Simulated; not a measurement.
Runs on several systems. Levels: (1) DFT, PBEsol, plane waves, the program's default PAW files; (2) DFT, LDA, plane waves, the program's default PAW files; (3) DFT, PBE, plane waves, the program's default PAW files; (4) DFT, r2SCAN, plane waves, the program's default PAW files. Common settings: task = single point, kind of files = paw, scf.occupations.method = fermi_dirac, output.forces = true, binding of workers (--pin) = off, k-point pools (--kpoint-pools) = 1, memory maximum (--max-ram) = 8GiB, accuracy = medium (default), basis.precision = auto (default), scf.eigensolver.kind = auto (default), scf.mixing.algorithm = auto (default), scf.mixing.preconditioner = auto (default), scf.lower_state_search = light (default).

One run each, counts alone.

| no. | system | kind | level | kpoints.mp_grid.grid | hamiltonian.xc | scf.occupations.width | magnetization.spin_polarized | cell edges (Å) | k-points after symmetry | bands at the start | electrons | layout | applications of H to a band |
|---|---|---|---|---|---|---|---|---|---|---|---|---|---|
| 1 | VSi2, atoms displaced (from the phase in space group 181, mp-11190) (Si6V3), 9 atoms, spin-polarised from a ferromagnetic start (2 μB on V), ending non-magnetic | compound, bulk, spin-polarised | (1) | 6×6×4 | pbesol | 0.05 eV | true | 4.5×4.5×6.3 | 76 | 44 | 63 | 4 threads | 176566 |
| 2 | TlGeBr3 (from the phase in space group 62, mp-998746) (Ge4Br12Tl4), 20 atoms | compound, long cell | (2) | 2×6×2 | lda | 0.05 eV | not set | 9.5×4.2×15.5 | 16 | 116 | 192 | 4 threads | 28264 |
| 3 | MoS2, single layer with vacuum (from the phase in space group 187, mp-1023924), 3 atoms, spin-polarised from a ferromagnetic start (2 μB on Mo), ending non-magnetic | compound, long cell, spin-polarised | (1) | 6×6×1 | pbesol | 0.05 eV | true | 3.2×3.2×17.3 | 7 | 18 | 26 | 4 threads | 7054 |
| 4 | Cu, atoms displaced (from the phase in space group 194, mp-989782), 2 atoms | metal, bulk | (1) | 16×16×8 | pbesol | 0.1 eV | not set | 2.5×2.5×4.1 | 1028 | 23 | 38 | 4 threads | 332665 |
| 5 | Sr2TaGaO6, atoms displaced (from the phase in space group 87, mp-12427) (O6GaSr2Ta), 10 atoms | compound, bulk | (2) | 6×6×6 | lda | 0.05 eV | not set | 5.6×5.6×5.6 | 112 | 51 | 82 | 4 threads | 124019 |
| 6 | Rb2LiVO4 (from the phase in space group 36, mp-19123) (Li2O8V2Rb4), 16 atoms, spin-polarised from a ferromagnetic start (2 μB on V), ending non-magnetic | compound, bulk, spin-polarised | (1) | 4×4×2 | pbesol | 0.05 eV | true | 6.5×6.5×7.9 | 14 | 76 | 116 | 4 threads | 53349 |
| 7 | YN, long cell, atoms displaced (from the phase in space group 225, mp-2114) (N6Y6), 12 atoms | compound, long cell | (3) | 8×8×2 | pbe | 0.05 eV | not set | 3.5×3.5×20.8 | 68 | 60 | 96 | 4 threads | 49693 |
| 8 | Sn (from the phase in space group 227, mp-117), 2 atoms | metal, bulk | (3) | 8×8×8 | pbe | 0.1 eV | not set | 4.6×4.6×4.6 | 29 | 18 | 28 | 4 threads | 9969 |
| 9 | P, atoms displaced (from the phase in space group 166, mp-130), 2 atoms | element, bulk | (4) | 6×6×6 | r2scan | 0.05 eV | not set | 3.7×3.7×3.7 | 112 | 9 | 10 | 4 threads | 22447 |

Changes, each made alone in every run:
A. scf.eigensolver.kind: auto (default) → davidson
B. scf.eigensolver.kind: auto (default) → davidson; scf.eigensolver.max_subspace_factor: not set → 6

Question: Where does each change help in applications of H to a band, and where does it hurt (bar: 25 % and three or more)?

Answer: 
- A helps for no system and costs for 1, 2, 4, 6, 7; within the bar: 3, 5, 8, 9.
- B helps for no system and costs for 1, 2, 4, 6, 7; within the bar: 3, 5, 8, 9.

```json
[
 {"no.": "1", "before": "176566", "A (ratio)": "282772 (1.6)", "B (ratio)": "282772 (1.6)"},
 {"no.": "2", "before": "28264", "A (ratio)": "41306 (1.5)", "B (ratio)": "41277 (1.5)"},
 {"no.": "3", "before": "7054", "A (ratio)": "7795 (1.1)", "B (ratio)": "7795 (1.1)"},
 {"no.": "4", "before": "332665", "A (ratio)": "545391 (1.6)", "B (ratio)": "544358 (1.6)"},
 {"no.": "5", "before": "124019", "A (ratio)": "147538 (1.2)", "B (ratio)": "144925 (1.2)"},
 {"no.": "6", "before": "53349", "A (ratio)": "78170 (1.5)", "B (ratio)": "78170 (1.5)"},
 {"no.": "7", "before": "49693", "A (ratio)": "78238 (1.6)", "B (ratio)": "78107 (1.6)"},
 {"no.": "8", "before": "9969", "A (ratio)": "12054 (1.2)", "B (ratio)": "11785 (1.2)"},
 {"no.": "9", "before": "22447", "A (ratio)": "21402 (0.95)", "B (ratio)": "20957 (0.93)"}
]
```

Pairs with a ratio agree in their result (bars such as 1.0 meV/atom in energy, 10 meV/Å in forces (largest component), 0.020 μB/atom in magnetization, 0.020 μB/atom in absolute magnetization). An iteration's cost differs between solvers, so these counts don't give the time.

Keys are those of the program.
